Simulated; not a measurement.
**W2C: response to strain**

Start from W₂C (space group P-3m1, No. 164; a = 3.042 Å, c = 4.647 Å). Axes: x lies along a and z along c of the hexagonal cell.

Strains are applied to the cell and any free atomic positions relax.

The values are results of r2SCAN+rVV10 (PAW; 500 eV plane waves; without spin-orbit coupling), not measurements.

Candidates:
(a) isotropic strain +5.35 %
(b) isotropic strain +1.88 %
(c) isotropic strain +4.03 %
(d) uniaxial strain ε_xx = −4.90 %
(e) strain tensor (xx, yy, zz, yz, xz, xy) = (+1.73, −0.52, +1.78, +0.74, +0.56, +1.50) %

Notes on the quantities. energy relative to the base: free energy F.

Task: Order them by energy relative to the base, lowest first.

Result: (e) strain tensor (xx, yy, zz, yz, xz, xy) = (+1.73, −0.52, +1.78, +0.74, +0.56, +1.50) % (+23 meV/atom), (b) isotropic strain +1.88 % (+39 meV/atom), (d) uniaxial strain ε_xx = −4.90 % (+55 meV/atom), (c) isotropic strain +4.03 % (+167 meV/atom), (a) isotropic strain +5.35 % (+0.280 eV/atom)

Without a gap, meshes like the base's 18×18×10 leave anisotropic stresses uncertain by several tenths of a GPa, and small strain energies with them. Stability against distortions was not tested. All final runs are without spin polarisation.
